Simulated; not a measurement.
One structure in several materials: (110) film, 6 layers, bare. Model cells with vacuum, each cut from its own PBE crystal and relaxed in the symmetry of the start; in-plane lattice held, smallest surface cell. Spin was allowed only where a name says so.

Candidates: Ta (bcc); Li (bcc); Na (bcc); Ba (bcc). Spin-orbit coupling is left out.

### Question
Put the candidates in order of work function, lowest first, for PBE.

### Answer
Ba (bcc) (2.4 eV), Na (bcc) (2.8 eV), Li (bcc) (3.2 eV), Ta (bcc) (4.7 eV)
